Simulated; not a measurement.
Consider a 16-atom cell of CuAl(Se,S)2 started in the chalcopyrite structure, site fractions Se 0.500, S 0.500, short-range order -0.33 among the nearest mixed sites of the first mixed sublattice (0 is random, a negative value favours unlike neighbours), space group P2 at the end. Its start:

```yaml
crystal:
  lattice:
    - [5.49510, 0.00000, 0.00000]
    - [0.00000, 5.49511, -0.00049]
    - [0.00000, -0.00096, 10.83918]
  atoms:
    - { symbol: Cu, position: [0.97339, 0.99889, 0.00011] }
    - { symbol: Cu, position: [0.50036, 0.47464, 0.49993] }
    - { symbol: Cu, position: [0.97339, 0.50111, 0.24989] }
    - { symbol: Cu, position: [0.50036, 0.02536, 0.75007] }
    - { symbol: Al, position: [0.00027, 0.02315, 0.49973] }
    - { symbol: Al, position: [0.52336, 0.50110, 0.99976] }
    - { symbol: Al, position: [0.52336, 0.99890, 0.25024] }
    - { symbol: Al, position: [0.00027, 0.47685, 0.75027] }
    - { symbol: S, position: [0.24962, 0.25000, 0.62500] }
    - { symbol: S, position: [0.75190, 0.75000, 0.12500] }
    - { symbol: S, position: [0.74998, 0.24975, 0.87516] }
    - { symbol: Se, position: [0.25019, 0.75067, 0.37509] }
    - { symbol: Se, position: [0.25358, 0.25000, 0.12500] }
    - { symbol: Se, position: [0.74978, 0.75000, 0.62500] }
    - { symbol: S, position: [0.74998, 0.25025, 0.37484] }
    - { symbol: Se, position: [0.25019, 0.74933, 0.87491] }
```

These are PBE (plane waves to 420 eV, PAW) values and carry that method's errors. No spin–orbit coupling; PBE gaps are too small against experiment. Its k-point mesh 4×4×2, Fermi–Dirac width 0.01 eV.

Task: Predict the alloy's volume, bond lengths and gap.

Result: The volume per atom is 20.42 Å³, the Cu–Se bonds (within 1.22 times the sum of covalent radii) is 2.461 Å on average, from 2.455 to 2.469 (8) and the Cu–S bonds (within 1.22 times the sum of covalent radii) is 2.307 Å on average, from 2.302 to 2.310 (8). The Al–Se bonds (within 1.22 times the sum of covalent radii) comes out as 2.411 Å on average, from 2.405 to 2.417 (8). The Al–S bonds (within 1.22 times the sum of covalent radii) is 2.299 Å on average, from 2.294 to 2.307 (8). The PBE gap over the mesh and listed points off it is 1.22 eV.
